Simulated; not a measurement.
The complex Ru vacancy + Ta on the Ru site in hcp Ru (the Ru site; Ru 2.72 Å away) and its isolated parts, neutral cells.

The numbers are results of PBE, PAW (plane waves to 420 eV), not measurements. Cell and caveats: 48-site cell; 4×4×4 shifted k-points; no spin–orbit coupling; energies good to tenths of an eV; the relaxation kept the symmetry of the starting site; flagged in the runs: for some of the defects a host that isn't quite at rest in this cell.

```csv
defect,charge,"E_f, elements as references (eV)"
Ru vacancy,0,2.78
Ta on the Ru site,0,-0.66
Ru vacancy + Ta on the Ru site [started at the Ru site; Ru 2.72 Å away],0,1.93
```

Binding energy, the parts less the complex: 2.78 + -0.66 − (1.93) = 0.19 eV, within the error of this cell, so no clear binding.
